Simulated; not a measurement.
Take Cd in the hcp (Mg type) structure (space group P6_3/mmc, No. 194; a = 3.0294 Å, c = 5.7589 Å; relaxed with 0.1 eV smearing) as the base. Axes: x lies along a and z along c of the hexagonal cell.

All numbers come from DFT with PBE, PAW potentials and a 420 eV plane-wave cutoff, no SOC.

It is then changed as follows: the cell is stretched by 2.00 % along x with no lateral relaxation, atoms relaxed at fixed cell.

**Question.** Predict the stress tensor and what it implies for the stiffness.

**Answer.** Stress of the strained cell less that of the base (GPa, compression positive):
```
   -1.3     0.0     0.0
    0.0    -0.7     0.0
    0.0     0.0    -0.6
```

Then −Δσ_ii/ε with ε = 0.0200 gives secant stiffness values (nonlinear terms included at this strain): C11 ≈ 63 GPa, C12 ≈ 36 GPa and C13 ≈ 28 GPa.

No phonon test of stability was made.
